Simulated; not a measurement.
Na2S (Fm-3m), PBEsol, rigid bands: band gap 2.43 eV, N_c = 3.87e18 cm⁻³ and N_v = 9.69e20 cm⁻³ at 300 K, conductivity masses of 0.293 mₑ (electrons) and 2.82 mₑ (holes). Take k_BT = 0.02585 eV.

Problem. What built-in voltage has an abrupt junction with N_A = 1e16 and N_D = 1e18 cm⁻³, all dopants ionised?

Solution. V_bi = E_g/e − (k_BT/e) ln(N_c N_v/(N_A N_D)) = 2.43 − 0.02585 × 12.83 = 2.10 V. It follows the computed gap one for one.

Problem. Find the intrinsic carrier density and the intrinsic Fermi level.

Solution. n_i = √(N_c N_v) exp(−E_g/2k_BT) = 6.12e19 × exp(−47.00) = 2.4e-1 cm⁻³. The level lies (k_BT/2) ln(N_v/N_c) = 71 meV from mid-gap (positive towards the conduction band). Each 0.1 eV added to the gap lowers n_i by a factor of 6.9.

Problem. A film of it is 5 nm thick. Estimate the confinement energies in an infinite well.

Solution. ħ²π²/(2m t²) = 0.376 eV·nm²/(m/mₑ × t²) gives 51.3 meV for electrons and 5.33 meV for holes, so the gap would widen to about 2.49 eV. Finite barriers and nonparabolic bands lower this, and with several valleys or bands the heaviest mass along the normal sets the lowest level, not this average.

Rigid, parabolic bands with the computed gap; masses take one relaxation time for all states. Spin-orbit coupling is left out; where it splits the top of the valence band, N_v and the p-type Seebeck coefficient come out somewhat high without it.

Formula and space group known from diffraction (Crystallography Open Database), not checked to be the room-temperature form: Na2S (Fm-3m).
